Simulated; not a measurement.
Start from SrTe in the rock salt structure (space group Fm-3m, No. 225; a = 6.607 Å). Axes: x, y, z lie along the cube axes.

Now apply this change: tensile biaxial strain of 1.62 % in the plane normal to [001], as in epitaxy on a mismatched substrate; the out-of-plane cell vector and the atoms relax.

Levels (PAW): PBEsol (420 eV, no SOC); HSE06+SOC (420 eV, with spin-orbit coupling).

The geometry is relaxed with PBEsol.

| Quantity | Result |
|---|---|
| PBEsol lowest conduction level above the VBM at special points | M 1.62 eV; X 1.63 eV; S₀ 2.64 eV; Γ 2.67 eV |
| PBEsol valence-band top at Γ | 0.00, -0.02, -0.02 eV |

Question: What does HSE06+SOC give at this geometry for the lowest conduction level above the VBM at special points and valence-band top at Γ?

Answer: The lowest conduction level above the VBM at special points becomes M 2.13 eV; X 2.14 eV; S₀ 3.21 eV; Γ 3.36 eV (PBEsol: M 1.62 eV; X 1.63 eV; S₀ 2.64 eV; Γ 2.67 eV); the valence-band top at Γ (three highest Kramers pairs, from the VBM) goes from 0.00, -0.02, -0.02 eV to 0.00, -0.01, -0.95 eV.

Single points use the geometry relaxed with PBEsol. HSE06 gaps are upper bounds (no full band path). The spin-orbit shifts are approximate. With Te present, leaving out spin-orbit coupling can change the band edges. The levels and masses belong to the bands next to the band gap. No phonon test of stability was made. Labels are those of the standard path for the cell's own space group.
